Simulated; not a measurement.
Worked example: relaxation of the atoms of rock-salt SrTe (Fm-3m; I4mm at the start, with one atom displaced; 2 atoms in the cell).

Level of theory: LDA (PW92), default PAW files made with PBE (plane waves).

The change in words: one atom moved by 0.15 angstrom; relax: default → atoms; relax.f_tol: default → 0.03 eV/Å. Reference geometry:
```xyz
2
Lattice="0.0000 3.3400 3.3400 3.3400 0.0000 3.3400 3.3400 3.3400 0.0000" Properties=species:S:1:pos:R:3 pbc="T T T"
Sr     0.0000     0.0000     0.0000
Te     3.3400     3.3400     3.3400
```

Reference input (self-consistent single point, DFT, LDA (PW92), plane waves, default PAW files made with PBE): basis.ecutwfc = 420 eV; kpoints.mp_grid.grid = 7 7 7; hamiltonian.xc = lda; hamiltonian.pseudopotentials = {kind: paw} (the program's default PAW files); scf.occupations.method = fermi_dirac; scf.occupations.width = 0.05 eV. This run's input differs from it in these lines:

```diff
@@ -6,3 +6,3 @@
   atoms:
-    - { symbol: Sr, position: [0.000000, 0.000000, 0.000000] }
+    - { symbol: Sr, position: [0.022455, 0.022455, -0.022455] }
     - { symbol: Te, position: [0.500000, 0.500000, 0.500000] }
@@ -17,2 +17,4 @@
   occupations: { method: fermi_dirac, width: 0.05 eV }
+relax:
+  f_tol: 0.03
 output:
```

The program printed (abridged):

```
   [... SCF lines of the steps left out ...]
relax step   1: F+E_penalty+E_count = -10275.01977788 eV  Δ(F+E_penalty+E_count) = +0.000e0 eV  max|allowed force component| = 3.534e-1 eV/Å  Δτ_max = 0.0000 Å  (6 SCF iters, dr2 threshold 2.25e-5 eV, accepted)
relax step   2: F+E_penalty+E_count = -10275.04412443 eV  Δ(F+E_penalty+E_count) = -2.435e-2 eV  max|allowed force component| = 7.510e-2 eV/Å  Δτ_max = 0.0580 Å  (4 SCF iters, dr2 threshold 7.80e-6 eV, accepted)
relax step   3: F+E_penalty+E_count = -10275.04539600 eV  Δ(F+E_penalty+E_count) = -1.272e-3 eV  max|allowed force component| = 1.610e-3 eV/Å  Δτ_max = 0.0166 Å  (5 SCF iters, accepted)
the relaxation is at rest under the 8 symmetry operations that the run kept from its start: a minimum is not shown …
Stability not checked: this state was not tested for a lower state beside it, because too few of the mixer's solves of this state at the end of the SCF gave a …
Free energy (F): -10275.045396 eV
Internal energy: -10275.045396 eV  (E = F + TS)
E sigma→0 (E₀):  -10275.045396 eV
Fermi energy:    7.169624 eV
--- Forces (eV/Å), atoms counted from 1 ---
  atom   1  Sr     0.00000000     0.00000000    -0.00166013
  atom   2  Te    -0.00000000     0.00000000     0.00156021
   [... lines left out ...]
--- Relaxed structure (3 steps of the walk, 3 accepted, 0 SCFs on fresh bases) ---
  F+E_penalty+E_count = -10275.04539600 eV   max|allowed force component| = 1.610e-3 eV/Å
  atoms:
    - { symbol: Sr, position: [0.011284204282806196, 0.011284204282806196, -0.011284204282806196] }
    - { symbol: Te, position: [0.5111707957171938, 0.5111707957171938, 0.4888292042828062] }
```

The run converged.  The full log also holds: “iter 4 did not close the SCF: its close was put off for the readings that it lacked (scf_convergence_deferred on its scf_iter line)”.

Summary of the result:
| Item | Value |
|---|---|
| Free energy E − TS (on the zero of these files) | -10275.0454 eV |
| Gap on the k-point mesh | 1.68 eV |
| Pressure | -2.37 GPa |
| Largest force (vector length) | 0.002 eV/Å |
| Relaxation steps | 3 |

The starting cell has typed, rounded lattice constants, without a prior relaxation at this level. Its lattice was rescaled by up to half a per cent. For this run, on top of that: one atom moved by 0.15 angstrom. Spin-orbit coupling is off. The relaxation keeps the symmetry of its start, so its end need not be a minimum. The program's pressure includes its estimate of the finite-basis (Pulay) stress.

Keys are those of the program.
